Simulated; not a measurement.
Here is the system:

```
BaTiO3
1.0
    3.94802     0.00000     0.00000
    0.00000     3.94802     0.00000
    0.00000     0.00000     3.98524
Ba Ti O
1 1 3
Direct
  0.50000   0.50000   0.50000
  0.00000   0.00000   0.00000
  0.50000   0.00000   0.00000
  0.00000   0.50000   0.00000
  0.00000   0.00000   0.50000
```

Method: PBEsol with spin-orbit coupling, rigid bands (plane waves, PAW). Condition of this run: biaxial stress xx = yy = 2 GPa (compression positive) (the target of the relaxation). Geometry: cell and atoms relaxed with PBEsol, then loaded as said.

Q: What conductivity effective mass do dilute electrons have at 300 K?

A: 0.74 (x), 0.74 (y), 0.59 (z) mₑ.

Q: Predict the hole conductivity mass (n e² τ/σ) at 300 K, by direction if it differs.

A: 1.54 (x), 1.54 (y), 2.7 (z) mₑ.

Q: And the band gap?

A: 1.80 eV at this level; semilocal functionals usually fall short of the measured gap.

Rigid bands, one relaxation time for all states, no polarons.

BaTiO3 under load (space group P4/mmm) is not the form stable at room temperature and pressure; it is a metastable, high-pressure, high- or low-temperature or hypothetical form.
